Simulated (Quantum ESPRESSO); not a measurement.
A zone-centre phonon calculation of Os in a hypothetical double-hcp stacking (P6_3/mmc, 4 atoms in the cell; osmium itself is hcp, with 2 atoms) with Quantum ESPRESSO.

Level of theory: PBE, PseudoDojo standard norm-conserving (PBE) pseudopotentials (plane waves; Quantum ESPRESSO).

```
Os
1.0
    2.68978     0.00000     0.00000
   -1.34489     2.32942     0.00000
    0.00000     0.00000     8.65439
Os
4
Cartesian
  0.00000   0.00000   0.00000
  0.00000   0.00000   4.32720
  0.00000   1.55295   2.16360
  1.34489   0.77647   6.49079
```

Reference input (self-consistent single point, DFT, PBE, plane waves, PseudoDojo standard norm-conserving (PBE) pseudopotentials): ecutwfc = 75 Ry; occupations = smearing; smearing = cold; degauss = 0.0099958 Ry; potentials = {Os: Os.upf}; K_POINTS = automatic 9 9 3 0 0 0; conv_thr = 1e-10 Ry. This run's input differs from it in these lines:

```diff
@@ -13,3 +13,3 @@
    ntyp = 1
-   ecutwfc = 75
+   ecutwfc = 52
    occupations = 'smearing'
```

Step 2 (ph.x):

```fortran
phonons at the zone centre
&INPUTPH
   prefix = 'Os'
   outdir = './tmp/'
   tr2_ph = 1.0d-14
   fildyn = 'dyn.G'
/
0.0 0.0 0.0
```

Step 3 (dynmat.x):

```fortran
&INPUT
   fildyn = 'dyn.G'
   asr = 'crystal'
/
```

Output (repeated stretches shortened):

Output of step 1:

```
     Self-consistent Calculation

     iteration #  1     ecut=    52.00 Ry     beta= 0.70

     Threshold (ethr) on eigenvalues was too large:
     Diagonalizing with lowered threshold

     total energy              =    -809.39141119 Ry
     estimated scf accuracy    <       0.11342613 Ry

     iteration #  2     ecut=    52.00 Ry     beta= 0.70

     total energy              =    -809.41899237 Ry
     estimated scf accuracy    <       0.00879589 Ry

     iteration #  3     ecut=    52.00 Ry     beta= 0.70

     total energy              =    -809.42145939 Ry
     estimated scf accuracy    <       0.00185243 Ry

   [... 6 blocks of this kind left out ...]

     iteration # 10     ecut=    52.00 Ry     beta= 0.70

     total energy              =    -809.42242014 Ry
     estimated scf accuracy    <          2.2E-10 Ry

     iteration # 11     ecut=    52.00 Ry     beta= 0.70
     End of self-consistent calculation

     the Fermi energy is    27.2615 ev

!    total energy              =    -809.42242014 Ry
     estimated scf accuracy    <          2.5E-12 Ry
     smearing contrib. (-TS)   =      -0.00013704 Ry
     internal energy E=F+TS    =    -809.42228310 Ry

     convergence has been achieved in  11 iterations

     Forces acting on atoms (cartesian axes, Ry/au):

     atom    1 type  1   force =    -0.00000000   -0.00000000    0.00000000
   [... zero for the other atoms too ...]

     Total force =     0.000000     Total SCF correction =     0.000000

          total   stress  (Ry/bohr**3)                   (kbar)     P=       78.13
   0.00053610   0.00000000   0.00000000           78.86        0.00        0.00
   0.00000000   0.00053610  -0.00000000            0.00       78.86       -0.00
   0.00000000  -0.00000000   0.00052111            0.00       -0.00       76.66

   JOB DONE.
```

Output of step 2:

```
     Reading xml data from directory:

     ./tmp/Os.save/

     G-vector sticks info
     --------------------
     sticks:   dense  smooth     PW     G-vecs:    dense   smooth      PW
     Sum         367     367    121                18561    18561    3281

     Reading collected, re-writing distributed wavefunctions in ./tmp/

     Number and degeneracy of irreps per q-point
       N         xq(1)         xq(2)         xq(3)   N irreps
       1   0.000000000   0.000000000   0.000000000       8
        1   2   1   1   1   2   2   2

     Calculation of q =    0.0000000   0.0000000   0.0000000

     phonons at the zone centre

     bravais-lattice index     =            0
     lattice parameter (alat)  =       5.0830  a.u.
     unit-cell volume          =     365.9300 (a.u.)^3
   [... lines left out ...]
     There are    8 irreducible representations

     Representation     1      1 modes -  To be done

     Representation     2      2 modes -  To be done

     Representation     3      1 modes -  To be done

     Representation     4      1 modes -  To be done

     Representation     5      1 modes -  To be done

     Representation     6      2 modes -  To be done

     Representation     7      2 modes -  To be done

     Representation     8      2 modes -  To be done

     Alpha used in Ewald sum =   1.9000
     Representation #   1 mode #   1

     Self-consistent Calculation

      iter #   1   av.it.:   9.3
      thresh= 1.000E-02 alpha_mix =  0.700 |ddv_scf|^2 =  6.197E-02

      iter #   2   av.it.:  12.2
      thresh= 1.000E-02 alpha_mix =  0.700 |ddv_scf|^2 =  1.434E+01

   [... 6 blocks of this kind left out ...]

      iter #   9   av.it.:   8.5
      thresh= 1.965E-07 alpha_mix =  0.700 |ddv_scf|^2 =  8.511E-16
     End of self-consistent calculation

     Convergence has been achieved

     Representation #   2 modes #   2   3

     Self-consistent Calculation

      iter #   1   av.it.:   7.4
      thresh= 1.000E-02 alpha_mix =  0.700 |ddv_scf|^2 =  2.495E-06

      iter #   2   av.it.:  12.3
      thresh= 1.580E-04 alpha_mix =  0.700 |ddv_scf|^2 =  9.460E-08

   [... 3 blocks of this kind left out ...]

      iter #   6   av.it.:  12.4
      thresh= 6.100E-08 alpha_mix =  0.700 |ddv_scf|^2 =  4.185E-15

     End of self-consistent calculation

     Convergence has been achieved

   [... 5 blocks of this kind left out ...]

     Representation #   8 modes #  11  12

     Self-consistent Calculation

      iter #   1   av.it.:   7.4
      thresh= 1.000E-02 alpha_mix =  0.700 |ddv_scf|^2 =  2.477E-06

      iter #   2   av.it.:  12.2
   [... lines left out ...]

     Mode symmetry, D_6h(6/mmm) point group:

     freq (   1-   1) =         -2.4  [cm-1]   --> A_2u            I
     freq (   2-   3) =          4.0  [cm-1]   --> E_1u            I
     freq (   4-   5) =        104.7  [cm-1]   --> E_2u
     freq (   6-   7) =        125.1  [cm-1]   --> E_2g            R
     freq (   8-   9) =        146.0  [cm-1]   --> E_1u            I
     freq (  10-  10) =        183.6  [cm-1]   --> B_2u
     freq (  11-  11) =        204.2  [cm-1]   --> B_1g
     freq (  12-  12) =        220.8  [cm-1]   --> A_2u            I
   JOB DONE.
```

Output of step 3:

```
     diagonalizing the dynamical matrix ...

 q =      0.00000000     0.00000000     0.00000000
 **************************************************************************
     freq (    1) =      -0.000000 [THz] =      -0.000003 [cm-1]
 (  0.020811   0.000000     0.108039   0.000000    -0.487744   0.000000   )
 (  0.020811   0.000000     0.108039   0.000000    -0.487744   0.000000   )
 (  0.020811   0.000000     0.108039   0.000000    -0.487744   0.000000   )
 (  0.020811   0.000000     0.108039   0.000000    -0.487744   0.000000   )
     freq (    2) =       0.000000 [THz] =       0.000002 [cm-1]
 ( -0.057963   0.000000    -0.484348   0.000000    -0.109759   0.000000   )
 ( -0.057963   0.000000    -0.484348   0.000000    -0.109759   0.000000   )
   [... lines left out ...]
 (  0.000000   0.000000     0.000000  -0.000000    -0.707107   0.000000   )
     freq (   12) =       6.618121 [THz] =     220.756754 [cm-1]
 ( -0.000000   0.000000     0.000000   0.000000    -0.500000   0.000000   )
 ( -0.000000   0.000000     0.000000   0.000000    -0.500000   0.000000   )
 ( -0.000000   0.000000     0.000000   0.000000     0.500000   0.000000   )
 (  0.000000   0.000000    -0.000000   0.000000     0.500000   0.000000   )
 **************************************************************************
```

The run converged in 11 iterations. 

Summary of the result:
Free energy E − TS: -11012.7531 eV
Fermi level (on the code's own zero): 27.26 eV
Pressure: 7.81 GPa
Zone-centre frequencies (cm⁻¹; negative means imaginary): 0, 0, 0, 105, 105, 125, 125, 146, 146, 184, 204, 221

The starting cell was generated: these elements placed on a structure prototype, without a prior relaxation; it need not be a known phase or ordering of this composition. Its lattice was rescaled by a random factor within 2.5 % of one. Spin polarisation is off. The pressure isn't converged at this cutoff: the reference input at 75 Ry gives about 24 GPa for the same cell, against 8 GPa here. The cell is compressed, and by more than the printed pressure suggests.
